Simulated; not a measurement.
Take TaP (space group P-6m2, No. 187; a = 3.283 Å, c = 3.316 Å; a cell from a computed database, its experimental status unchecked; relaxed with 0.1 eV smearing) as the base.

Calculations: PBEsol (PAW, no spin-orbit coupling).

Base values:

Pressure: 0.0 GPa
Band gap: zero

Now apply this change: the cell is scaled by 0.9806 in all directions, atoms relaxed at fixed cell.

Task: Predict the new pressure, energy relative to the base and band gap.

Result: The pressure (mean of the normal stresses, compression positive) goes from zero to 14.7 GPa; the energy grows by 39 meV/atom; the band gap is still zero.

The cells carry an imposed strain or load. Stability against distortions was not tested. All final runs are without spin polarisation. The zero or small gap of TaP can change with the level of theory.
